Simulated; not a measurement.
# Ti, response to strain

Consider Ti in the hcp (Mg type) structure (space group P6_3/mmc, No. 194; a = 2.9398 Å, c = 4.6540 Å; relaxed with 0.1 eV smearing). Axes: x lies along a and z along c of the hexagonal cell.

Strains are applied to the cell and any free atomic positions relax.

Calculations: unnamed code, PBE, PAW, cutoff 420 eV, no SOC.

Notes on the quantities. pressure: mean of the normal stresses, compression positive; energy relative to the base: free energy F.

| change | pressure | energy relative to the base | shortest interatomic distance |
|---|---|---|---|
| base | 0.0 GPa | 0 meV/atom | 2.880 Å |
| uniaxial strain ε_xx = −3.00 % | 3.5 GPa | +8.4 meV/atom | 2.841 Å |
| uniaxial strain ε_xx = −2.50 % | … | +5.8 meV/atom | 2.847 Å |
| uniaxial strain ε_xx = −1.50 % | … | +2.0 meV/atom | 2.862 Å |
| uniaxial strain ε_xx = −1.00 % | 1.1 GPa | +0.9 meV/atom | … |
| uniaxial strain ε_xx = +0.50 % | -0.5 GPa | +0.2 meV/atom | 2.881 Å |
| uniaxial strain ε_xx = +1.00 % | -1.1 GPa | +0.9 meV/atom | 2.881 Å |
| uniaxial strain ε_xx = +1.50 % | -1.6 GPa | +1.9 meV/atom | 2.883 Å |
| uniaxial strain ε_xx = +2.00 % | … | +3.4 meV/atom | 2.884 Å |
| uniaxial strain ε_xx = +2.50 % | -2.6 GPa | +5.2 meV/atom | 2.885 Å |

Q: Some entries are withheld; estimate them.

A: 
- uniaxial strain ε_xx = −2.50 %, pressure: 2.9 GPa
- uniaxial strain ε_xx = −1.50 %, pressure: 1.7 GPa
- uniaxial strain ε_xx = −1.00 %, shortest interatomic distance: 2.868 Å
- uniaxial strain ε_xx = +2.00 %, pressure: -2.1 GPa

No phonon test of stability was made. The final runs are not spin-polarised.
